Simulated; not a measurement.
Take InSb in the zinc blende structure (space group F-43m, No. 216; a = 6.556 Å) as the base. Axes: x, y, z lie along the cube axes.

Method: Kohn–Sham DFT with the r2SCAN functional, run with PAW and 500 eV plane waves, spin-orbit coupling left out.

Base values:

* **Pressure**: 0.0 GPa
* **Valley order**: Γ 0.02 eV; L along ⟨111⟩ 0.77 eV; a point along ⟨100⟩, about 0.8 Å⁻¹ from Γ 1.48 eV
* **Volume per atom**: 35.23 Å³

Now apply this change: compressive biaxial strain of 0.42 % in the plane normal to [111], as in epitaxy on a mismatched substrate; the out-of-plane cell vector and the atoms relax.

Problem. Estimate the effect on the energy relative to the base, pressure, valley order and volume per atom.

Solution. The energy goes up by 0.4 meV/atom; the pressure (mean of the normal stresses, compression positive) goes from zero to 0.3 GPa; the valley order (the lowest conduction-band minima on the path, energy above the VBM, named in the base's zone) changes from Γ 0.02 eV; L along ⟨111⟩ 0.77 eV; a point along ⟨100⟩, about 0.8 Å⁻¹ from Γ 1.48 eV to Γ 0.05 eV; L along [1-11] 0.75 eV; L along [111] 0.83 eV; a point along [100], about 0.8 Å⁻¹ from Γ 1.45 eV; the volume per atom drops by 0.21 Å³, from 35.23 Å³ to 35.02 Å³.

Spin-orbit coupling, missing from the scalar runs, raises the valence-band top of InSb by more than the small Γ gaps given here, so these aren't the real gaps. No phonon test of stability was made. All final runs are without spin polarisation.
